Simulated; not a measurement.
Worked example: self-consistent single point of VPt2 (P1, 3 atoms in the cell) in the unnamed code.

Method of the run: LDA (PW92) with spin-orbit coupling, PAW files made with PBE (plane waves; the unnamed code).

```
CELL_PARAMETERS angstrom
     -1.36111     1.90240     4.18454
      1.36111    -1.90240     4.18454
      1.36111     1.90240    -4.18454
ATOMIC_POSITIONS crystal
  V  0.99544 0.01127 0.01046
  Pt 0.67923 0.64593 0.99834
  Pt 0.32533 0.34280 0.99120
```

Reference input (self-consistent single point, DFT, LDA (PW92), plane waves, PAW files made with PBE): kpoints.mp_grid.grid = 5 7 8; hamiltonian.xc = lda; hamiltonian.pseudopotentials = {kind: paw} (the program's default PAW files); scf.occupations.method = gaussian; scf.occupations.width = 0.136 eV. This run's input differs from it in these lines:

Unnamed-code input:
```diff
@@ -14,3 +14,6 @@
   xc: lda
-  pseudopotentials: { paw: { folder: ./paw }, kind: paw }
+  pseudopotentials: { paw: { folder: ./paw }, kind: paw_fr }
+magnetization:
+  noncollinear: true
+  spin_orbit: true
 scf:
```

The program printed (abridged):

```
SCF iter   1: F=—  HF=-27436.981616 eV  |F-HF|=—  |Δ(HF+E_count)|=         —  Δρ=5.50e-1  dr2=2.40e2  dr2_m=0.00e0 (ungated)  ethr=3.10e-3  |M|=0.00e0 ∫|m|=0.00e0 μB  |m|>n=0.0e0 m-floor=0.0e0 τ_xc=0.0e0  β_m=0.30  ⟨swp⟩=6.9  Hψ=38168  notcnv=0
all-band conjugate gradients solve this SCF's bands
preconditioner: auto → Kerker (q_TF=auto, 2.785 Å⁻¹)
spin=Noncollinear: Kerker preconditioning applied to the charge; magnetization (m_x, m_y, m_z) channels mix plain (no charge-response kernel on spin).
   [... lines left out ...]
SCF iter  11: F=—  HF=-27421.339623 eV  |F-HF|=—  |Δ(HF+E_count)|=   1.17e-6  Δρ=7.69e-5  dr2=4.16e-6  dr2_m=0.00e0 (ungated)  ethr=3.51e-8  |M|=0.00e0 ∫|m|=0.00e0 μB  |m|>n=0.0e0 m-floor=0.0e0 τ_xc=0.0e0  β_m=0.83  ⟨swp⟩=1.1  Hψ=8015  notcnv=0  defer=465
SCF iter  12: F=-27421.339623 eV  HF=-27421.339623 eV  |F-HF|=1.63e-8  |Δ(HF+E_count)|=   3.45e-7  Δρ=7.62e-6  dr2=2.05e-8  dr2_m=0.00e0 (ungated)  ethr=2.04e-10  |M|=0.00e0 ∫|m|=0.00e0 μB  |m|>n=0.0e0 m-floor=0.0e0 τ_xc=0.0e0  ⟨swp⟩=9.3  Hψ=33954  notcnv=0
SCF 1 converged in 12 iterations: F = -27421.339623 eV  dr2 = 2.05e-8
Magnetization: |M| = 0.0000 μB,  M = (+0.0000, +0.0000, +0.0000) μB
Absolute magnetization: 0.0000 μB (∫|m|)
  site 0: m = (+0.0000, +0.0000, +0.0000) μB, |m| = 0.0000 μB  (R = 1.08 Å)
  site 1: m = (+0.0000, +0.0000, +0.0000) μB, |m| = 0.0000 μB  (R = 1.08 Å)
  site 2: m = (+0.0000, +0.0000, +0.0000) μB, |m| = 0.0000 μB  (R = 1.09 Å)
Free energy (F): -27421.339623 eV
Internal energy: -27421.318235 eV  (E = F + TS)
E sigma→0 (E₀):  -27421.328929 eV
Entropy (-TS):   -0.021388 eV (-7.129 meV/atom)
Fermi energy:    21.489609 eV
--- Forces (eV/Å), atoms counted from 1 ---
  atom   1  V     -0.23526728     0.08590282     0.07518532
  atom   2  Pt     0.36005441    -0.90223942    -0.56875455
  atom   3  Pt    -0.12479180     0.81634403     0.49354711
--- Stress (GPa, compression-positive) ---
       -9.640510      -0.783002      -0.509776
       -0.783002      -8.489250       2.268826
       -0.509774       2.268825     -11.836788
  P = ⅓ Tr σ = -9.9888 GPa (-99.888 kbar)
  The stress holds the Pulay correction. Without it, at fixed plane waves, as pw.x and ABINIT print it: P = -10.2189 GPa
```

The run converged in 12 iterations. No starting moments were set, so the program held the exchange-correlation magnetic field at zero: the zero moments are imposed, and magnetic order was not tested. Against the reference run the pressure goes from -9.67 to -9.99 GPa and the largest force goes from 1.153 to 1.126 eV/Å.

The starting cell comes from a database of computed structures (which also holds hypothetical and non-ambient phases and stackings), without a prior relaxation at this level. Its atoms were displaced at random from the sites of space group no. 71. With a pressure of about -10 GPa the cell is away from its equilibrium volume at this level. Forces in this geometry exceed 1 eV/Å. The unnamed code's pressure includes its estimate of the finite-basis (Pulay) stress.

Cost on one core of a shared machine: roughly 30 s.
